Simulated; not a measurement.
# A computed series for GaCuSe2: pressure series

The parent structure is GaCuSe$_{2}$ in the chalcopyrite structure (space group I-42d, No. 122; a = 5.5700 Å, c = 11.0748 Å).

Cell and atoms are relaxed at each pressure.

Level of theory: PBEsol (PAW; 420 eV plane waves; no SOC).

```tsv
pressure (GPa)	band gap (eV)
0	0.12
0.9	?
2.1	0.24
4.5	0.36
9	0.57
15	0.81
```

### Question
Fit E_g = E₀ + αP + βP² to the rows shown and predict the withheld row.

### Answer
Least squares on the printed values gives E₀ = 0.12 eV, α = 56.0 meV/GPa, β = -0.68 meV/GPa² (largest residual 0.00 eV); this predicts 0.17 eV, and the run gives 0.17 eV, in agreement.

Load acts through the strain it causes; cell and atoms are relaxed under it. Whether these cells are dynamically stable was not tested. Competing high-pressure phases were not computed. All final runs are without spin polarisation. A zero or small gap of GaCuSe2 can be the functional's error rather than a property of the material.
